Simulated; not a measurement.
The parent structure is TaS₂ in the CdI2 type structure (space group P-3m1, No. 164; a = 3.277 Å, c = 5.587 Å; layered, stacked along the Cartesian z axis; relaxed with 0.1 eV smearing). Axes: x lies along a and z along c of the hexagonal cell.

All numbers come from PBEsol-D3(BJ) (PAW; 420 eV plane waves; without spin-orbit coupling).

Modification: the cell is compressed by 2.63 % along z with no lateral relaxation, atoms relaxed at fixed cell.

Predict the stress tensor and what it implies for the stiffness.

Stress of the strained cell less that of the base (GPa, compression positive):
```
    0.7     0.0     0.0
    0.0     0.7     0.0
    0.0     0.0     2.9
```

Then −Δσ_ii/ε with ε = -0.0263 gives secant stiffness values (nonlinear terms included at this strain): C33 ≈ 112 GPa, C13 ≈ 25 GPa and C23 ≈ 25 GPa.

These three-atom cells hold the undistorted 1T structure. Real 1T-TaS₂ distorts into a charge-density wave on cooling, which needs a larger cell and is left out here. The final runs are not spin-polarised.
